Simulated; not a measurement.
```yaml
crystal:
  lattice:
    - [7.56122, 0.00000, 0.00000]
    - [0.00000, 6.52330, 0.00316]
    - [0.00000, 0.00299, 6.17047]
  atoms:
    - { symbol: Zn, position: [0.00000, 0.33214, 0.05032] }
    - { symbol: Zn, position: [0.50000, 0.33285, 0.99599] }
    - { symbol: Zn, position: [0.24672, 0.83397, 0.99437] }
    - { symbol: Zn, position: [0.75328, 0.83397, 0.99437] }
    - { symbol: Zn, position: [0.22377, 0.18164, 0.49257] }
    - { symbol: Zn, position: [0.77623, 0.18164, 0.49257] }
    - { symbol: Zn, position: [0.50000, 0.67635, 0.49169] }
    - { symbol: Zn, position: [0.00000, 0.62688, 0.49203] }
    - { symbol: O, position: [0.00000, 0.33076, 0.38057] }
    - { symbol: S, position: [0.50000, 0.33200, 0.37636] }
    - { symbol: S, position: [0.23916, 0.83452, 0.37417] }
    - { symbol: S, position: [0.76084, 0.83452, 0.37417] }
    - { symbol: S, position: [0.24125, 0.17317, 0.87649] }
    - { symbol: S, position: [0.75875, 0.17317, 0.87649] }
    - { symbol: S, position: [0.50000, 0.67032, 0.87080] }
    - { symbol: S, position: [0.00000, 0.65209, 0.87503] }
```

The mixing enthalpy is taken against the end members in the wurtzite type (which need not be the stable form of ZnS), relaxed in the same cell and mesh.

These are PBE (plane waves to 420 eV, PAW) values and carry that method's errors. No spin–orbit coupling; PBE gaps are too small against experiment. Its k-point mesh 3×4×4, Fermi–Dirac width 0.01 eV.

Give the composition and order of this alloy cell, and its volume, bond lengths, mixing enthalpy and gap.

A 16-atom cell of Zn(O,S) started in the wurtzite structure, site fractions O 0.125, S 0.875, short-range order -0.14 in the first shell of the mixed sites (0 is random, a negative value favours unlike neighbours), space group Pm at the end.
- volume per atom: 19.02 Å³
- S–Zn bonds: 2.354 Å on average, from 2.322 to 2.416 (28)
- O–Zn bonds: 2.057 Å on average, from 2.038 to 2.070 (4)
- mixing enthalpy per site of the mixed sublattice: 59 meV
- departure of the mean lattice parameter from Vegard's line: under 0.15 %, inside the noise of the relaxations
- PBE gap over the mesh and listed points off it: 1.45 eV
